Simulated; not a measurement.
## MoSi2: pressure series

Base system: MoSi2 (space group I4/mmm, No. 139; a = 3.202 Å, c = 7.819 Å).

Cell and atoms are relaxed at each pressure.

Method: r2SCAN, PAW, cutoff 500 eV, no SOC.

Candidates:
(a) pressure 100 GPa
(b) pressure 15 GPa
(c) pressure 50 GPa
(d) pressure −1 GPa

For the base:

The c/a ratio is 2.442.

**Question.** Order them by c/a ratio, lowest first.

**Answer.** (d) pressure −1 GPa (2.441), (b) pressure 15 GPa (2.454), (c) pressure 50 GPa (2.477), (a) pressure 100 GPa (2.502)

The mesh was chosen for an insulator and is coarse for the gapless case. Load acts through the strain it causes; cell and atoms are relaxed under it. No phonon test of stability was made. Competing high-pressure phases were not computed. All final runs are without spin polarisation.
